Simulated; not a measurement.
The reference is CsSnI$_{3}$ in the cubic perovskite structure (space group Pm-3m, No. 221; a = 6.271 Å). Axes: x, y, z lie along the cube axes.

(Cell as relaxed with PBE.)

Levels (PAW, earlier PAW set): PBE (420 eV, no spin-orbit coupling); r2SCAN (500 eV, no spin-orbit coupling).

Each level relaxes its own structure.

```
base                      PBE    r2SCAN
-------------------  --------  --------
volume per atom      49.33 Å³  48.25 Å³
lattice parameter a   6.271 Å   6.225 Å
band gap              0.45 eV   0.46 eV
```

The change: tensile biaxial strain of 2.73 % in the plane normal to [001], as in epitaxy on a mismatched substrate; the out-of-plane cell vector and the atoms relax.

| quantity | PBE | r2SCAN |
|---|---|---|
| out-of-plane strain | -0.48 % | -0.68 % |
| pressure (mean of the normal stresses, compression positive) | -0.56 GPa | -0.69 GPa |
| band gap | 0.58 eV | 0.59 eV |

PBE's out-of-plane strain lies 0.205 % above r2SCAN's; PBE's pressure lies 0.137 GPa above r2SCAN's; PBE's band gap lies 0.01 eV below r2SCAN's. Neither level is exact; r2SCAN is the comparison here, not a measurement.

With I present, leaving out spin-orbit coupling can change the band edges. No phonon test of stability was made. Many cubic perovskites are stable only at high temperature; tilts and polar distortions were not tested.
